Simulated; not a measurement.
**AlN: thickness series**

The reference is AlN in the zinc blende structure (space group F-43m, No. 216; a = 4.403 Å). Axes: x, y, z lie along the cube axes.

Free-standing slabs (2 atom(s) a layer) normal to [110] with 15 Å of vacuum; in-plane cell held at bulk.

Levels (PAW, earlier PAW set): PBE (420 eV, no spin-orbit coupling); r2SCAN (500 eV, no spin-orbit coupling).

The base cell above is that of PBE; each level relaxes its own structures.

```json
[
 {"case": "1 layer", "shift of the gap caused by the change, PBE": "-2.10 eV", "shift of the gap caused by the change, r2SCAN": "?"},
 {"case": "2 layers", "shift of the gap caused by the change, PBE": "-0.46 eV", "shift of the gap caused by the change, r2SCAN": "?"},
 {"case": "3 layers", "shift of the gap caused by the change, PBE": "-1.72 eV", "shift of the gap caused by the change, r2SCAN": "-1.85 eV"},
 {"case": "4 layers", "shift of the gap caused by the change, PBE": "-0.86 eV", "shift of the gap caused by the change, r2SCAN": "-0.93 eV"},
 {"case": "5 layers", "shift of the gap caused by the change, PBE": "-1.03 eV", "shift of the gap caused by the change, r2SCAN": "-1.10 eV"},
 {"case": "6 layers", "shift of the gap caused by the change, PBE": "-0.74 eV", "shift of the gap caused by the change, r2SCAN": "?"},
 {"case": "7 layers", "shift of the gap caused by the change, PBE": "-0.78 eV", "shift of the gap caused by the change, r2SCAN": "-0.83 eV"}
]
```

### Question
Some entries are withheld; estimate them.

### Answer

- 1 layer, shift of the gap caused by the change, r2SCAN: -2.29 eV
- 2 layers, shift of the gap caused by the change, r2SCAN: -0.56 eV
- 6 layers, shift of the gap caused by the change, r2SCAN: -0.79 eV

PBE lies above r2SCAN in every row, by 0.04 eV to 0.20 eV. They put the cases in the same order.

Gaps are Kohn–Sham eigenvalue differences; semilocal functionals usually give less than the measured gap. Whether these cells are dynamically stable was not tested. This is not the structure that AlN has at room temperature and ambient pressure.
